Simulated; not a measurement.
End structure of Li on the 1x1 (101) surface of anatase TiO2 (cut with top plane O), one in a 2x1 cell, started at the site 'bridge O-O-O (span 3.8 Å)':

Host crystal: anatase TiO2, with a band gap (PBE, scalar-relativistic without spin-orbit coupling).

```yaml
crystal:
  lattice:
    - [7.59752, 0.00000, 0.00000]
    - [1.89938, 5.20899, 0.00000]
    - [0.00000, 0.00000, 28.50000]
  atoms:
    - { symbol: O, position: [0.14089, 0.43645, 0.33526] }
    - { symbol: O, position: [0.64089, 0.43645, 0.33526] }
    - { symbol: Ti, position: [0.06428, 0.74287, 0.36727] }
    - { symbol: Ti, position: [0.56428, 0.74287, 0.36727] }
    - { symbol: O, position: [0.28898, 0.84409, 0.35911] }
    - { symbol: O, position: [0.78898, 0.84409, 0.35911] }
    - { symbol: O, position: [0.46828, 0.12690, 0.38395] }
    - { symbol: O, position: [0.96828, 0.12690, 0.38395] }
    - { symbol: Ti, position: [0.19890, 0.20438, 0.38398] }
    - { symbol: Ti, position: [0.69890, 0.20438, 0.38398] }
    - { symbol: O, position: [0.11103, 0.55589, 0.41952] }
    - { symbol: O, position: [0.61103, 0.55589, 0.41952] }
    - { symbol: O, position: [0.21927, 0.12291, 0.45736] }
    - { symbol: O, position: [0.71927, 0.12291, 0.45736] }
    - { symbol: Ti, position: [0.13554, 0.45688, 0.48883] }
    - { symbol: Ti, position: [0.63577, 0.45719, 0.48879] }
    - { symbol: O, position: [0.36657, 0.53388, 0.49208] }
    - { symbol: O, position: [0.86593, 0.53622, 0.49126] }
    - { symbol: O, position: [0.04312, 0.82822, 0.50854] }
    - { symbol: O, position: [0.54235, 0.83000, 0.50773] }
    - { symbol: Ti, position: [0.27414, 0.90412, 0.50962] }
    - { symbol: Ti, position: [0.77424, 0.90366, 0.50935] }
    - { symbol: O, position: [0.18484, 0.24440, 0.54395] }
    - { symbol: O, position: [0.69302, 0.24364, 0.54390] }
    - { symbol: O, position: [0.30254, 0.80856, 0.57966] }
    - { symbol: O, position: [0.79403, 0.80525, 0.57937] }
    - { symbol: Ti, position: [0.21334, 0.16040, 0.61237] }
    - { symbol: Ti, position: [0.70697, 0.15532, 0.61195] }
    - { symbol: O, position: [0.44438, 0.22297, 0.61894] }
    - { symbol: O, position: [0.94521, 0.21763, 0.62390] }
    - { symbol: O, position: [0.12057, 0.52059, 0.63883] }
    - { symbol: O, position: [0.62042, 0.51497, 0.63891] }
    - { symbol: Ti, position: [0.34977, 0.61525, 0.63132] }
    - { symbol: Ti, position: [0.84366, 0.61186, 0.63114] }
    - { symbol: O, position: [0.26304, 0.91135, 0.66567] }
    - { symbol: O, position: [0.78209, 0.90644, 0.66555] }
    - { symbol: Li, position: [0.00813, 0.96590, 0.67631] }
```

Set-up: 37 atoms, 9.4 Å thick at the start under the adsorbate (thin: gaps and levels are the slab's own); mesh 3x4x1; 0.01 eV smearing; dipole correction on; 14 atoms held, the rest relaxed; no symmetry held; spin-polarised, ending with about 0.5 μB a cell, a value that depends on the mesh; orders that need a larger cell were not tried, no spin-orbit, no U, no dispersion correction. The slab shows no gap over 0.04 eV on its mesh. At the end Li is bonded to 3 O. In PBE it is, or lies within 0.03 eV of, the lowest of the starts that converged.

A negative adsorption energy means that the adsorbate is more stable on the surface than in its reference.

Predict the change of the step from the bottom to the top vacuum level, against the clean slab from PBE.

-1.66 eV

Estimate the work function of the top face that PBE returns for this input.

3.16 eV

Estimate the adsorption energy against an atom of bcc Li that PBE returns for this input.

-1.58 eV
